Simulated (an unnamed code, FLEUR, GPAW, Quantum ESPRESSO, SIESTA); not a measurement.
One structure in several programs: ZnO (P6_3mc, 4 atoms in the cell)

Self-consistent single point.

```yaml
crystal:
  lattice:
    - [3.23735, 0.00000, 0.00000]
    - [-1.61868, 2.80363, 0.00000]
    - [0.00000, 0.00000, 5.22206]
  atoms:
    - { symbol: Zn, position: [0.66667, 0.33333, 0.50059] }
    - { symbol: Zn, position: [0.33333, 0.66667, 0.00059] }
    - { symbol: O, position: [0.66667, 0.33333, 0.87972] }
    - { symbol: O, position: [0.33333, 0.66667, 0.37972] }
```

Shared settings, as the unnamed code writes them: kpoints.mp_grid.grid = 7 7 4; scf.occupations.method = fermi_dirac; scf.occupations.width = 0.02 eV. Potentials and cutoffs stand in the table.

| code | model | pressure (GPa) | largest force (eV/Å) | gap on the mesh (eV) | cutoff |
|---|---|---|---|---|---|
| unnamed code | PBE, default PAW files | 4.81 | 0.003 | 0.801 | default |
| Quantum ESPRESSO | PBE, GBRV 1.5 ultrasoft (PBE) pseudopotentials | 5.56 | 0.003 | 0.821 | 50 Ry |
| GPAW | PBE, GPAW PAW datasets PBE (gpaw-data 1.0.1) | – | 0.002 | 0.792 | 950 eV |
| SIESTA | GGA PBE, numerical atomic orbitals DZP, PseudoDojo PBE standard norm-conserving potentials (rewritten from UPF to PSML) | -0.95 | 0.047 | 1.129 | grid 300 Ry |
| FLEUR | PBE, all-electron FLAPW (FLEUR), scalar-relativistic valence | – | 0.004 | 0.830 | Kmax 4.7 1/bohr |

A dash marks a value that a program does not give, or that is left out as unsure.

Gaps are read on the mesh.

The spread over the programs that give each value: pressure within 6.51 GPa; largest force within 0.045 eV/Å; gap on the mesh within 0.337 eV.

SIESTA uses small atom-centred bases, whose incompleteness enters pressures, forces and empty levels differently from a plane-wave cutoff. FLEUR treats all electrons, but the usual bases taken here (sphere radii, linearisation, local orbitals, empty states) were not tested for convergence, so the values are no reference for the others. The unnamed code's pressure is given at a fixed set of plane waves, as the other plane-wave codes print theirs; with its correction for the finite basis it is 5.55 GPa (the shift of 0.74 GPa shows how far the cutoff is from converged). The pressure of GPAW is left out: its cutoff lies under the one at which its stress was checked. In the pressure, SIESTA (by 6.13) lies more than 1 GPa from the median of the plane-wave programs. In the gap, SIESTA (by 0.328) lies more than 0.12 eV from the median of the plane-wave programs.

On the base mesh (8 8 5) the same programs gave: the unnamed code pressure 4.81 GPa, gap on the mesh 0.801 eV; Quantum ESPRESSO pressure 5.57 GPa, gap on the mesh 0.821 eV; GPAW gap on the mesh 0.792 eV; FLEUR gap on the mesh 0.830 eV; SIESTA pressure -0.94 GPa, gap on the mesh 1.129 eV.

The starting cell comes from a database of computed structures (which also holds hypothetical and non-ambient phases and stackings), without a prior relaxation at this level.

Left out of this page: CP2K (on another mesh).

Keys are those of the unnamed code.
